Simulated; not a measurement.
The work function (top / bottom face where they differ) in a series of structures.

Cell A: a slab of Ag (fcc, Fm-3m) cut along (111), 24 atoms, hexagonal cell of 5.87 Å (29.8 Å²), symmetry P3m1 within 0.02 Å, 11.9 Å thick under 16 Å of vacuum, in-plane vectors held at the crystal's; planes from bottom to top: Ag4 × 5 | Ag3Pd; added, foreign or displaced atoms, within the planes: Pd bound to 9 Ag at 2.81–2.94 Å; spin state with PBE: run without spin, k-point mesh 9×9×1.
```xyz
24
Lattice="5.8668 0.0000 0.0000 2.9334 5.0808 0.0000 0.0000 0.0000 27.9756" Properties=species:S:1:pos:R:3 pbc="T T T"
Ag     1.4667     0.8468     8.0341
Ag     4.4001     0.8468     8.0341
Ag     2.9334     3.3872     8.0341
Ag     5.8668     3.3872     8.0372
Ag     5.8668     1.6928    10.4181
Ag     2.9334     1.6936    10.4182
Ag     7.3343     4.2344    10.4181
Ag     4.3994     4.2344    10.4181
Ag     0.0000     0.0000    12.8009
Ag     2.9334    -0.0014    12.7973
Ag     1.4655     2.5411    12.7973
Ag     4.4014     2.5411    12.7973
Ag     1.4687     0.8480    15.1842
Ag     4.3981     0.8480    15.1842
Ag     2.9334     3.3849    15.1842
Ag     5.8668     3.3872    15.1963
Ag     5.8668     1.6931    17.5723
Ag     2.9334     1.6936    17.5739
Ag     7.3340     4.2343    17.5723
Ag     4.3997     4.2343    17.5723
Pd     0.0000     0.0000    19.8200
Ag     2.9334     0.0012    19.9477
Ag     1.4677     2.5398    19.9477
Ag     4.3991     2.5398    19.9477
```

Cell B: a slab of Ag (fcc, Fm-3m) cut along (111), 24 atoms, hexagonal cell of 5.87 Å (29.8 Å²), symmetry P3m1 within 0.02 Å, 12.2 Å thick under 16 Å of vacuum, in-plane vectors held at the crystal's; planes from bottom to top: Ag4 × 5 | InAg3; added, foreign or displaced atoms, within the planes: In bound to 9 Ag at 2.94–3.16 Å; spin state with PBE: run without spin, k-point mesh 9×9×1.
```
CELL_PARAMETERS angstrom
      5.86684     0.00000     0.00000
      2.93342     5.08083     0.00000
      0.00000     0.00000    27.97564
ATOMIC_POSITIONS crystal
  Ag 0.16668 0.16668 0.28617
  Ag 0.66664 0.16668 0.28617
  Ag 0.16668 0.66664 0.28617
  Ag 0.66667 0.66667 0.28641
  Ag 0.83346 0.33308 0.37151
  Ag 0.33333 0.33333 0.37142
  Ag 0.83346 0.83346 0.37151
  Ag 0.33308 0.83346 0.37151
  Ag 0.00000 0.00000 0.45675
  Ag 0.49991 0.00018 0.45645
  Ag 0.00018 0.49991 0.45645
  Ag 0.49991 0.49991 0.45645
  Ag 0.16691 0.16691 0.54204
  Ag 0.66618 0.16691 0.54204
  Ag 0.16691 0.66618 0.54204
  Ag 0.66667 0.66667 0.54179
  Ag 0.83354 0.33293 0.62753
  Ag 0.33333 0.33333 0.62776
  Ag 0.83354 0.83354 0.62753
  Ag 0.33293 0.83354 0.62753
  In 0.00000 0.00000 0.72279
  Ag 0.50010 0.99980 0.71398
  Ag 0.99980 0.50010 0.71398
  Ag 0.50010 0.50010 0.71398
```

Cell C: a slab of Ag (fcc, Fm-3m) cut along (111), 24 atoms, hexagonal cell of 5.87 Å (29.8 Å²), symmetry P3m1 within 0.02 Å, 12.2 Å thick under 16 Å of vacuum, in-plane vectors held at the crystal's; planes from bottom to top: Ag4 × 5 | Ag3Sn; added, foreign or displaced atoms, within the planes: Sn bound to 9 Ag at 2.94–3.12 Å; spin state with PBE: run without spin, k-point mesh 9×9×1.
```xyz
24
Lattice="5.8668 0.0000 0.0000 2.9334 5.0808 0.0000 0.0000 0.0000 27.9756" Properties=species:S:1:pos:R:3 pbc="T T T"
Ag     1.4685     0.8478     8.0035
Ag     4.3984     0.8478     8.0035
Ag     2.9334     3.3852     8.0035
Ag     5.8668     3.3872     8.0099
Ag     5.8668     1.6920    10.3923
Ag     2.9334     1.6936    10.3917
Ag     7.3350     4.2348    10.3923
Ag     4.3987     4.2348    10.3923
Ag     0.0000     0.0000    12.7809
Ag     2.9334    -0.0017    12.7702
Ag     1.4652     2.5413    12.7702
Ag     4.4016     2.5413    12.7702
Ag     1.4697     0.8485    15.1603
Ag     4.3972     0.8485    15.1603
Ag     2.9334     3.3838    15.1603
Ag     5.8668     3.3872    15.1774
Ag     5.8668     1.6857    17.5623
Ag     2.9334     1.6936    17.5558
Ag     7.3404     4.2380    17.5623
Ag     4.3933     4.2380    17.5623
Sn     0.0000     0.0000    20.1935
Ag     2.9334    -0.0024    19.9775
Ag     1.4646     2.5416    19.9775
Ag     4.4022     2.5416    19.9775
```

Computed with an electronic-structure code (plane waves, PAW), its PAW set soft_1, cutoff 420 eV, 500 eV for r2SCAN. The structures are at rest with PBE, within the held lattices; other levels are single points on them. Neutral cells; Fermi-Dirac smearing of at most 0.10 eV in the solids, energies taken to zero width. The lattices are those relaxed with PBE, so at other levels the solids can be strained, which adds to the spread. Larger cells are relaxed from a start prepared with the learned potential CHGNet till forces fall under 0.03 eV/Å, which some starts already meet. No structure search was made; lower ones may exist. Spin-orbit coupling is left out. Values are for these cell sizes. A dispersion term ran beside these levels; it doesn't touch the electrons. Vacuum level less Fermi level; the slabs are metallic.

Question: Give the work function (top / bottom face where they differ) (eV) at the level PBE, cell by cell.

Answer: 
```json
[
 {"system": "A", "PBE": "4.55 / 4.45"},
 {"system": "B", "PBE": "4.36 / 4.40"},
 {"system": "C", "PBE": "4.36 / 4.40"}
]
```

With PBE the top face's value is lowest for B and C and highest for A.

Question: How do the other levels compare?

Answer: 
```csv
system,r2SCAN
A,4.49 / 4.41
B,4.40 / 4.35
C,4.41 / 4.36
```

With r2SCAN the top face's value is highest for A, while B and C can't be told apart. The bottom face is bare Ag in every cell, yet its value runs from 4.40 to 4.45 eV with PBE and from 4.35 to 4.41 eV with r2SCAN, so differences this small, also those between the two faces of B or C, aren't resolved by such thin slabs.

The program is a first-principles code.
